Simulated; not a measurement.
Here is the system:

End structure of the (221) surface of rock-salt LiF in its 1x1 cell (cut with top plane F + Li, bottom plane F + Li), outermost plane spacing 0.68 Å in the ideal cut (in the relaxation 12 F–Li bonds broke):

```xyz
34
Lattice="2.8767 0.0000 0.0000 0.0000 8.6300 0.0000 0.0000 0.0000 27.0000" Properties=species:S:1:pos:R:3 pbc="T T T"
F      0.0000     2.1624     7.8539
Li     1.4383     6.3954     8.1274
F      1.4383     8.0767     8.7028
Li     0.0000     3.6389     8.8679
F      0.0000     5.4582     8.4877
Li     1.4383     1.2135     8.2072
F      1.4383     3.5431    10.1326
Li     0.0000     7.9933    10.0489
F      0.0000     0.9604    10.9191
Li     1.4383     5.2055    10.9961
F      1.4383     7.0835    11.3006
Li     0.0000     2.7708    11.3929
F      0.0000     4.8087    12.1519
Li     1.4383     0.5523    12.1109
F      1.4383     2.4180    12.8728
Li     0.0000     6.7495    12.8184
F      0.0000     0.0000    13.5000
Li     1.4383     4.3150    13.5000
F      1.4383     6.2120    14.1272
Li     0.0000     1.8806    14.1816
F      0.0000     3.8213    14.8481
Li     1.4383     8.0778    14.8891
F      1.4383     1.5465    15.6994
Li     0.0000     5.8592    15.6071
F      0.0000     7.6697    16.0809
Li     1.4383     3.4245    16.0039
F      1.4383     5.0870    16.8674
Li     0.0000     0.6367    16.9511
F      0.0000     3.1718    18.5123
Li     1.4383     7.4165    18.7928
F      1.4383     0.5533    18.2972
Li     0.0000     4.9911    18.1321
F      0.0000     6.4676    19.1461
Li     1.4383     2.2347    18.8726
```

Slab: 34 atoms, F17Li17, 10.8 Å thick at the start; k 9x3x1, smearing 0.025 eV, dipole-corrected; all atoms relaxed; start symmetry kept, larger cells not searched; no spin, no spin-orbit, no U.

Question: What electron affinity (the ionisation potential less the bulk band gap) does PBE give?

Answer: -1.07 eV

Question: Estimate the ionisation potential (bulk valence edge below the top vacuum level) that PBE returns for this input.

Answer: 7.76 eV

Question: Estimate the surface energy (mean of both faces) that PBE returns for this input.

Answer: 0.82 J/m²
